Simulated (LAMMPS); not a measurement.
MD of Cu (fcc) with 25 % of Cu sites Ta at zero pressure over temperature, 4000 atoms; each row names its start.

Level of theory: classical MD, pair style eam/alloy, file CuTa.eam.alloy, run in LAMMPS.

```
T (K), start                                 state                    volume                  enthalpy  first peak of g(r), Cu-Ta  coordination number of Cu by Ta                        D(Cu)                        D(Ta)
-------------  -----------------------------------  ------------------------  ------------------------  -------------------------  -------------------------------  ---------------------------  ---------------------------
300, crystal   crystal; no diffusion seen in 30 ps  13.2722 ± 0.0002 Å³/atom  -4.6263 ± 0.0001 eV/atom         2.66 Å, height 7.3         3.01 (counted to 3.18 Å)                            -                            -
1290, crystal                               liquid    14.558 ± 0.010 Å³/atom  -4.2989 ± 0.0009 eV/atom         2.66 Å, height 2.9         3.83 (counted to 3.86 Å)  (1.47 ± 0.02) × 10^-5 cm²/s    (7.7 ± 0.3) × 10^-6 cm²/s
1750, melt                                  liquid    14.994 ± 0.002 Å³/atom  -4.1501 ± 0.0003 eV/atom         2.64 Å, height 2.6         3.67 (counted to 3.82 Å)    (3.8 ± 0.1) × 10^-5 cm²/s  (2.07 ± 0.08) × 10^-5 cm²/s
2120, melt                                  liquid    15.310 ± 0.002 Å³/atom  -4.0353 ± 0.0006 eV/atom         2.64 Å, height 2.4         3.67 (counted to 3.86 Å)  (5.99 ± 0.06) × 10^-5 cm²/s    (3.5 ± 0.1) × 10^-5 cm²/s
2580, melt                                  liquid    15.702 ± 0.003 Å³/atom  -3.8977 ± 0.0006 eV/atom         2.63 Å, height 2.3         3.59 (counted to 3.86 Å)    (9.2 ± 0.1) × 10^-5 cm²/s    (5.3 ± 0.2) × 10^-5 cm²/s
```

Caution (row 300, crystal): the random arrangement on this lattice is imposed, and need not be a phase that exists in equilibrium.

Caution (all rows): real copper and tantalum barely mix, and tantalum melts far above copper. At this composition most of the tantalum would separate as a solid at all these temperatures, so the uniform alloy and liquid are hypothetical states of the model.

Caution (rows 1290, crystal; 1750, melt; 2120, melt; 2580, melt): a run this short can hold a crystal over, or a liquid under, the potential's own melting point, which these runs don't give.

States go by the mean squared displacement: a species diffuses where it passes 1.5 Å², still rises and gives D over 1e-6 cm²/s; a crystal has left its structure where atoms lie 0.35 Å off their sites on average or a cubic box changes its shape by 3 %, or the axial ratios of another lie 8 % off the starting cell's, which the potential's own relaxation can also do.

Errors of D are the spread over four groups of atoms in one short run; a floor of about 5 %, a picked value, is safer.

The ± values are statistical; the model's systematic error is not in them.
